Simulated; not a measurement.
Starting geometry of a relaxation of a model of amorphous Si24O51La2, as a machine-learned potential (CHGNet) left it. It is a model cell: composition and starting density were chosen by hand, and all elements were melted together.

```
CELL_PARAMETERS angstrom
     10.53725     0.00000     0.00000
      0.00000    10.53725     0.00000
      0.00000     0.00000    10.53725
ATOMIC_POSITIONS crystal
  Si 0.14858 0.44310 0.16420
  Si 0.28139 0.85030 0.64458
  Si 0.51828 0.97808 0.50017
  Si 0.26527 0.91189 0.19831
  Si 0.78531 0.33415 0.10004
  Si 0.91213 0.79580 0.97134
  Si 0.24121 0.30333 0.53943
  Si 0.17563 0.58966 0.61446
  Si 0.88275 0.48455 0.30787
  Si 0.89698 0.70217 0.49517
  Si 0.60481 0.21566 0.92140
  Si 0.50023 0.26759 0.43733
  Si 0.16477 0.17279 0.27156
  Si 0.79322 0.27484 0.48264
  Si 0.51801 0.77368 0.27624
  Si 0.88195 0.11166 0.26568
  Si 0.43109 0.49026 0.23530
  Si 0.20636 0.48575 0.88315
  Si 0.84832 0.18405 0.75838
  Si 0.13319 0.21453 0.79961
  Si 0.09802 0.82680 0.43803
  Si 0.77780 0.85690 0.14821
  Si 0.48756 0.47299 0.93495
  Si 0.16886 0.93595 0.90866
  O  0.98199 0.23585 0.81988
  O  0.65093 0.78552 0.19604
  O  0.88363 0.67960 0.88197
  O  0.84248 0.03383 0.75516
  O  0.48368 0.48325 0.09108
  O  0.76658 0.43966 0.21644
  O  0.64196 0.30766 0.48544
  O  0.53311 0.85530 0.40582
  O  0.13911 0.50605 0.02161
  O  0.39569 0.30153 0.54818
  O  0.84810 0.41035 0.98569
  O  0.03433 0.08908 0.28502
  O  0.29077 0.69511 0.61365
  O  0.94424 0.84239 0.43738
  O  0.07001 0.66978 0.51470
  O  0.88417 0.38718 0.42791
  O  0.27516 0.49967 0.23427
  O  0.19676 0.24227 0.40542
  O  0.35235 0.53374 0.88273
  O  0.02425 0.88434 0.91494
  O  0.77447 0.88276 0.99033
  O  0.40213 0.84246 0.19952
  O  0.22289 0.90466 0.05005
  O  0.48539 0.62310 0.29965
  O  0.80379 0.98610 0.22388
  O  0.46909 0.36062 0.31510
  O  0.63918 0.99377 0.58899
  O  0.13242 0.56040 0.76206
  O  0.20050 0.45516 0.54541
  O  0.26955 0.06226 0.23794
  O  0.72513 0.25443 0.82468
  O  0.24837 0.86368 0.79511
  O  0.91096 0.77202 0.12916
  O  0.15849 0.28600 0.16460
  O  0.84793 0.26335 0.62469
  O  0.49290 0.32137 0.89454
  O  0.81890 0.68929 0.62141
  O  0.02269 0.48728 0.24202
  O  0.87700 0.22349 0.16116
  O  0.40296 0.93281 0.60124
  O  0.17399 0.21716 0.64907
  O  0.48938 0.11131 0.41935
  O  0.81789 0.14743 0.40096
  O  0.60351 0.55047 0.87208
  O  0.17263 0.83346 0.30344
  O  0.57101 0.07032 0.89202
  O  0.65624 0.25337 0.06527
  O  0.85368 0.62203 0.37154
  O  0.16484 0.90210 0.55339
  O  0.20600 0.33406 0.86104
  O  0.17591 0.08554 0.87253
  La 0.79895 0.50455 0.80262
  La 0.67362 0.91176 0.77990
```

Computed with PBE, scalar-relativistic without spin-orbit coupling (plane waves to 420 eV, PAW). Sampling: the zone centre alone; Fermi-Dirac width 0.02 eV; no spin polarisation. The cell may change its shape at fixed volume.

Cut-offs for bonds: Si-Si 2.60 Å, Si-O 2.02 Å, Si-La 3.20 Å, O-O 1.58 Å, O-La 3.00 Å, La-La 3.96 Å. Two cations that share two anions don't count as bonded, nor two that share one unless they lie closer than Si-Si 2.38 Å, Si-La 3.11 Å, La-La 3.85 Å.

### Question
What does the relaxation do?

### Answer
The energy falls by 22 meV/atom in 24 steps, and the largest force component goes from 0.39 to 0.018 eV/Å. The calculation finished and met its thresholds. Stress components of up to 0.5 GPa stay. Mean coordination at one set of cut-offs (metal atoms count anions alone where O, N, F or Cl are present): Si 4.00 to 4.00, O 2.06 to 2.12, La 4.50 to 6.00.

### Question
Which 6 atoms move most, and how (Å, apart from the cell's own change and a common shift)?

### Answer

```json
[
 {"atom": "O27", "dx": "-0.78", "dy": "0.58", "dz": "-0.27"},
 {"atom": "O68", "dx": "-0.36", "dy": "0.84", "dz": "-0.02"},
 {"atom": "O60", "dx": "0.60", "dy": "0.54", "dz": "-0.16"},
 {"atom": "O61", "dx": "0.18", "dy": "-0.72", "dz": "-0.16"},
 {"atom": "O57", "dx": "-0.48", "dy": "-0.34", "dz": "-0.22"},
 {"atom": "O59", "dx": "-0.07", "dy": "-0.50", "dz": "-0.32"}
]
```
